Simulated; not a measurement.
A computed series for PtS2: response to strain

Consider PtS2 in the CdI2 type structure (space group P-3m1, No. 164; a = 3.584 Å, c = 4.657 Å; layered, stacked along the Cartesian z axis). Axes: x lies along a and z along c of the hexagonal cell.

Strains are applied to the cell and any free atomic positions relax.

The values are results of PBE-D3(BJ), PAW, 420 eV (spin-orbit coupling left out), not measurements.

Q: Only one of these has a band gap. Which?
A) uniaxial strain ε_zz = +1.50 %
B) uniaxial strain ε_zz = −2.50 %
C) uniaxial strain ε_zz = −1.00 %
D) uniaxial strain ε_zz = −0.50 %

A: A, uniaxial strain ε_zz = +1.50 %. Computed: uniaxial strain ε_zz = −0.50 %: zero; uniaxial strain ε_zz = −1.00 %: zero; uniaxial strain ε_zz = −2.50 %: zero; uniaxial strain ε_zz = +1.50 %: 0.11 eV

Spin-orbit coupling, missing from the scalar runs, can matter with Pt. Stability against distortions was not tested. The final runs are not spin-polarised. The zero or small gap of PtS2 can change with the level of theory.
